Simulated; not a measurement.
## Response to strain in C

Base system: C in the diamond structure (space group Fd-3m, No. 227).

```yaml
crystal:
  lattice:
    - [0.00000, 1.76587, 1.76587]
    - [1.76587, 0.00000, 1.76587]
    - [1.76587, 1.76587, 0.00000]
  atoms:
    - { symbol: C, position: [0.00000, 0.00000, 0.00000] }
    - { symbol: C, position: [0.25000, 0.25000, 0.25000] }
```

Cartesian axes are those of the cell as printed.

Strains are applied to the cell and any free atomic positions relax; under biaxial strain the out-of-plane vector relaxes too.

Computed with LDA/PAW, without spin-orbit coupling.

Notes on the quantities. energy relative to the base: free energy F; pressure: mean of the normal stresses, compression positive.

```csv
case,gap character,energy relative to the base,smallest direct gap,pressure
base,–,0 meV/atom,5.62 eV,0.00 GPa
"biaxial strain −2.50 %, plane normal [111], relaxed out of plane","indirect, Γ → k = (0, 3/8, -3/8) in the run's primitive reciprocal basis",+30 meV/atom,5.12 eV,24.64 GPa
"biaxial strain −2.08 %, plane normal [111], relaxed out of plane","indirect, Γ → k = (0, 3/8, -3/8) in the run's primitive reciprocal basis",+21 meV/atom,5.21 eV,20.11 GPa
"biaxial strain −1.25 %, plane normal [111], relaxed out of plane","indirect, Γ → k = (0, 3/8, -3/8) in the run's primitive reciprocal basis",+7.3 meV/atom,5.39 eV,11.65 GPa
"biaxial strain −0.83 %, plane normal [111], relaxed out of plane","indirect, Γ → k = (0, 3/8, -3/8) in the run's primitive reciprocal basis",+3.3 meV/atom,5.47 eV,?
"biaxial strain +0.42 %, plane normal [111], relaxed out of plane","indirect, Γ → F–Γ (29 % along)",+0.8 meV/atom,5.54 eV,-3.63 GPa
"biaxial strain +0.83 %, plane normal [111], relaxed out of plane","indirect, Γ → k = (0, 3/8, -3/8) in the run's primitive reciprocal basis",+3.1 meV/atom,5.47 eV,-7.05 GPa
"biaxial strain +1.25 %, plane normal [111], relaxed out of plane","indirect, Γ → k = (0, 3/8, -3/8) in the run's primitive reciprocal basis",+6.9 meV/atom,?,-10.41 GPa
"biaxial strain +2.08 %, plane normal [111], relaxed out of plane","indirect, Γ → k = (0, 3/8, -3/8) in the run's primitive reciprocal basis",+19 meV/atom,5.28 eV,-16.68 GPa
"biaxial strain +2.50 %, plane normal [111], relaxed out of plane","indirect, Γ → k = (0, 3/8, -3/8) in the run's primitive reciprocal basis",+27 meV/atom,5.21 eV,-19.67 GPa
```

Task: What belongs in the blanks?

Result: 
- biaxial strain −0.83 %, plane normal [111], relaxed out of plane, pressure: 7.58 GPa
- biaxial strain +1.25 %, plane normal [111], relaxed out of plane, smallest direct gap: 5.40 eV

Whether these cells are dynamically stable was not tested. k-point labels follow each cell's own Brillouin zone. The strained cells (R-3m) were run with primitive vectors different from those printed above: in their basis k = (0, 3/8, -3/8) lies on Γ–F, which corresponds to Γ–X of the cubic crystal, so the conduction minimum is in the same valley in every strained row.
